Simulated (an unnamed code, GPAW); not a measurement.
An unnamed-code input for a self-consistent single point of Ca2CdPt2 (Immm, 5 atoms in the cell) (DFT, LDA (PW92), plane waves, PAW files made with PBE):

Unnamed-code input:
```yaml
crystal:
  lattice:
    - [-2.224830, 2.946930, 4.269210]
    - [2.224830, -2.946930, 4.269210]
    - [2.224830, 2.946930, -4.269210]
  atoms:
    - { symbol: Ca, position: [0.298990, 0.798990, 0.500000] }
    - { symbol: Ca, position: [0.701010, 0.201010, 0.500000] }
    - { symbol: Cd, position: [0.000000, 0.000000, 0.000000] }
    - { symbol: Pt, position: [0.724910, 0.500000, 0.224910] }
    - { symbol: Pt, position: [0.275090, 0.500000, 0.775090] }
kpoints:
  mp_grid: { grid: [5, 5, 5] }
hamiltonian:
  xc: lda
  pseudopotentials: { paw: { folder: ./paw }, kind: paw }
scf:
  occupations: { method: gaussian, width: 0.1 }
output:
  forces: true
  eigenvalues: true
  stress: true
```

Task: Give the GPAW input for the same structure, mesh, smearing and functional.

Result: One input that does it (others would too):

```python
from ase import Atoms
from ase.units import GPa
from gpaw import GPAW, PW

atoms = Atoms(['Ca', 'Ca', 'Cd', 'Pt', 'Pt'],
              cell=[[-2.224830, 2.946930, 4.269210],
                    [2.224830, -2.946930, 4.269210],
                    [2.224830, 2.946930, -4.269210]],
              scaled_positions=[[0.298990, 0.798990, 0.500000],
                                [0.701010, 0.201010, 0.500000],
                                [0.000000, 0.000000, 0.000000],
                                [0.724910, 0.500000, 0.224910],
                                [0.275090, 0.500000, 0.775090]],
              pbc=True)

calc = GPAW(mode=PW(550),
            xc='LDA',
            kpts=(5, 5, 5),
            occupations={'name': 'methfessel-paxton', 'width': 0.1, 'order': 0},
            nbands=-9,
            convergence={'density': 1e-05},
            symmetry={'symmorphic': False, 'tolerance': 0.0005},
            maxiter=100)

atoms.calc = calc

energy = atoms.get_potential_energy()
print('Energy (eV):', round(energy, 6))
forces = atoms.get_forces()
print('Forces (eV/Ang):')
print(forces.round(5))
stress = atoms.get_stress()
print('Stress (GPa, Voigt):', (stress / GPa).round(4))
```

Basis settings and potentials, where a program has them, do not carry over. This input uses DFT LDA (Perdew-Wang 92), plane waves, GPAW PAW datasets LDA (gpaw-data 1.0.1). LDA parametrisations can differ slightly between programs.

The starting cell comes from a database of computed structures (which also holds hypothetical and non-ambient phases and stackings), without a prior relaxation at this level.
